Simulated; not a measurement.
Start of a relaxation of (Cd,Hg)Te alloy cell Cd7HgTe8 (zinc blende start), prepared with a machine-learned potential:

```
CELL_PARAMETERS angstrom
      0.00668     6.63518     6.63522
      6.63616     0.00576     6.63614
      6.63646     6.63639     0.00546
ATOMIC_POSITIONS crystal
  Cd 0.00057 0.99890 0.99799
  Cd 0.99853 0.99964 0.49971
  Cd 0.99943 0.50051 0.00099
  Cd 0.00120 0.50034 0.50081
  Hg 0.49645 0.99820 0.99881
  Cd 0.49903 0.99967 0.49958
  Cd 0.50103 0.50003 0.99773
  Cd 0.50143 0.49932 0.50003
  Te 0.11867 0.12695 0.12531
  Te 0.12456 0.12682 0.62355
  Te 0.12650 0.62446 0.12650
  Te 0.12589 0.62445 0.62568
  Te 0.62783 0.12764 0.12633
  Te 0.62506 0.12562 0.62129
  Te 0.62672 0.62037 0.12734
  Te 0.62740 0.62546 0.62407
```

Calculation: PBE (plane waves to 420 eV, PAW). No spin–orbit coupling. Its k-point mesh 4×4×4, Fermi–Dirac width 0.01 eV.

Held fixed: nothing of the cell; free forces relaxed under 0.03 eV/Å.

What does it relax into, and how much energy is released?

The energy falls by 0.023 eV, and the end is still a zinc blende alloy, with its atoms closer to the ideal sites and a slightly smaller cell. The small differences left between equivalent directions are leftovers of the force tolerance, not a real distortion.

```
CELL_PARAMETERS angstrom
      0.00107     6.62319     6.62288
      6.62166     0.00207     6.62189
      6.62115     6.62168     0.00258
ATOMIC_POSITIONS crystal
  Cd 0.99996 0.99973 0.99954
  Cd 0.00039 0.99959 0.50026
  Cd 0.00038 0.50059 0.99963
  Cd 0.00020 0.49997 0.49997
  Hg 0.49922 0.99948 0.99952
  Cd 0.49984 0.99993 0.49962
  Cd 0.50000 0.49961 0.99947
  Cd 0.49999 0.50039 0.50010
  Te 0.12305 0.12562 0.12535
  Te 0.12512 0.12496 0.62475
  Te 0.12522 0.62495 0.12488
  Te 0.12526 0.62492 0.62485
  Te 0.62527 0.12495 0.12487
  Te 0.62560 0.12552 0.62300
  Te 0.62559 0.62310 0.12522
  Te 0.62523 0.62507 0.62469
```
